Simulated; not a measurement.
Starting geometry of a relaxation of a model of amorphous In₉Ga₉Zn₉O₃₇Li₂, as a machine-learned potential (CHGNet) left it. It is a model cell: composition and starting density were chosen by hand, and all elements were melted together.

```
CELL_PARAMETERS angstrom
      9.35385     0.00000     0.00000
      0.00000     9.35385     0.00000
      0.00000     0.00000     9.35385
ATOMIC_POSITIONS crystal
  In 0.57779 0.38216 0.62869
  In 0.14408 0.47280 0.38290
  In 0.33307 0.72900 0.10515
  In 0.47067 0.00668 0.77256
  In 0.95307 0.24284 0.70437
  In 0.27569 0.15563 0.02881
  In 0.49958 0.43070 0.96395
  In 0.43154 0.18175 0.39976
  In 0.13289 0.47877 0.99534
  Ga 0.27075 0.31056 0.69835
  Ga 0.93764 0.13479 0.05809
  Ga 0.43396 0.84398 0.45362
  Ga 0.02862 0.79538 0.51960
  Ga 0.51940 0.51656 0.34071
  Ga 0.60292 0.10943 0.08923
  Ga 0.01782 0.79954 0.17719
  Ga 0.83611 0.52471 0.83437
  Ga 0.76490 0.95921 0.54731
  Zn 0.12029 0.87754 0.88196
  Zn 0.80409 0.92401 0.88101
  Zn 0.66691 0.70443 0.02800
  Zn 0.70659 0.86259 0.25893
  Zn 0.81348 0.24173 0.36314
  Zn 0.82459 0.49603 0.18043
  Zn 0.82162 0.55959 0.50027
  Zn 0.17915 0.04313 0.59954
  Zn 0.28809 0.65578 0.70752
  O  0.04384 0.91274 0.68016
  O  0.14122 0.29567 0.84937
  O  0.21263 0.90830 0.10724
  O  0.09293 0.19130 0.15860
  O  0.91207 0.46113 0.66502
  O  0.43508 0.11608 0.19283
  O  0.25973 0.03095 0.82836
  O  0.85974 0.12855 0.52873
  O  0.13248 0.62189 0.19254
  O  0.44011 0.70840 0.30849
  O  0.77264 0.17598 0.16885
  O  0.02565 0.89594 0.34907
  O  0.67196 0.40959 0.82549
  O  0.91515 0.45308 0.00069
  O  0.67414 0.94969 0.72080
  O  0.15340 0.64214 0.53438
  O  0.35548 0.40678 0.39093
  O  0.61459 0.49377 0.16671
  O  0.14055 0.25709 0.55641
  O  0.43282 0.19537 0.63486
  O  0.42802 0.80460 0.64793
  O  0.30293 0.99474 0.43785
  O  0.31581 0.38584 0.07502
  O  0.82578 0.71227 0.18881
  O  0.86159 0.14039 0.87640
  O  0.61082 0.57847 0.51540
  O  0.50572 0.18186 0.92920
  O  0.77661 0.70796 0.84709
  O  0.82965 0.77001 0.52650
  O  0.95808 0.92544 0.02378
  O  0.61905 0.30782 0.41883
  O  0.60838 0.95128 0.41391
  O  0.47767 0.66108 0.95704
  O  0.18199 0.67466 0.88981
  O  0.38408 0.46605 0.73424
  O  0.91996 0.43352 0.35648
  O  0.64462 0.91795 0.05874
  Li 0.63226 0.73018 0.68681
  Li 0.16450 0.02413 0.27931
```

Method: PBE, scalar-relativistic without spin-orbit coupling (plane waves to 420 eV, PAW). Sampling: the zone centre alone; Fermi-Dirac width 0.02 eV; no spin polarisation. The cell may change its shape at fixed volume.

Bonds are counted up to In-In 3.12 Å, In-Ga 2.90 Å, In-Zn 2.90 Å, In-O 2.74 Å, In-Li 2.99 Å, Ga-Ga 2.68 Å, Ga-Zn 2.68 Å, Ga-O 2.26 Å, Ga-Li 2.77 Å, Zn-Zn 2.68 Å, Zn-O 2.44 Å, Zn-Li 2.77 Å, O-O 1.58 Å, O-Li 2.33 Å, Li-Li 2.86 Å. Two cations that share two anions don't count as bonded, nor two that share one unless they lie closer than In-In 3.04 Å, In-Ga 2.82 Å, In-Zn 2.82 Å, In-Li 2.91 Å, Ga-Ga 2.61 Å, Ga-Zn 2.61 Å, Ga-Li 2.70 Å, Zn-Zn 2.61 Å, Zn-Li 2.70 Å, Li-Li 2.78 Å.

Question: What does the relaxation do?

Answer: The energy falls by 24 meV/atom in 43 steps, and the largest force on an atom goes from 0.30 to 0.017 eV/Å. The calculation finished and met its thresholds. Stress components of up to 1.5 GPa stay. Mean coordination at one set of cut-offs (metal atoms count anions alone where O, N, F or Cl are present): In 5.44 to 5.67, Ga 4.11 to 4.33, Zn 4.22 to 4.33, O 3.57 to 3.68, Li 4.00 to 3.50.

Question: Which 6 atoms move most, and how (Å, apart from the cell's own change and a common shift)?

Answer: 
```csv
atom,dx,dy,dz
Li65,-0.92,-0.16,0.55
O34,0.45,0.87,0.02
O40,-0.34,0.89,-0.21
O55,0.51,-0.21,0.79
O32,-0.83,-0.47,-0.09
O29,-0.46,0.58,-0.42
```
